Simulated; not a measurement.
The starting structures come from a database of crystals and need not be the phases stable at ambient conditions.

 Where the default PAW files enter, the runs use the earlier of the program's two default sets.

By LDA and PBEsol, the system below comes out a metal.

Data:

```
Ni2Ge
1.0
    3.78795     0.00000     0.00000
    0.00000     5.09613     0.00000
    0.00000     0.00000     7.17852
Ni Ge
8 4
Direct
  0.25000   0.17095   0.44045
  0.75000   0.82905   0.55955
  0.75000   0.32905   0.94045
  0.25000   0.67095   0.05955
  0.25000   0.54452   0.70656
  0.75000   0.45548   0.29344
  0.75000   0.95548   0.20656
  0.25000   0.04452   0.79344
  0.25000   0.21260   0.11401
  0.75000   0.78740   0.88599
  0.75000   0.28740   0.61401
  0.25000   0.71260   0.38599
```

Space group of this cell: Pnma. The cell is taken as given; by PBEsol its mean pressure is -1.3 GPa.

G/A is the ballistic (Sharvin) conductance per area of the perfect crystal, from counting the bands that carry current at the Fermi level. The current runs along the normal of the first two printed vectors. The count is taken on a finite mesh of wavevectors across the current (24 × 18 in the base), so small differences between rows may come from the mesh. All runs by the program, plane waves and PAW, without spin polarisation or spin-orbit coupling; the base is PBEsol.

```tsv
run	mean pressure (GPa)	G/A, both spins (10¹⁵ S/m²)
base	-1.3	0.57
lda in place of pbesol	-7.5	[?]
lengths across the current scaled by 0.98, ions clamped	7.5	[?]
lengths along the current scaled by 0.97, ions clamped	5.5	[?]
```

What belongs in the gaps, to within the error of the mesh?


- lda in place of pbesol, G/A, both spins (10¹⁵ S/m²): 0.58
- lengths across the current scaled by 0.98, ions clamped, G/A, both spins (10¹⁵ S/m²): 0.59
- lengths along the current scaled by 0.97, ions clamped, G/A, both spins (10¹⁵ S/m²): 0.58
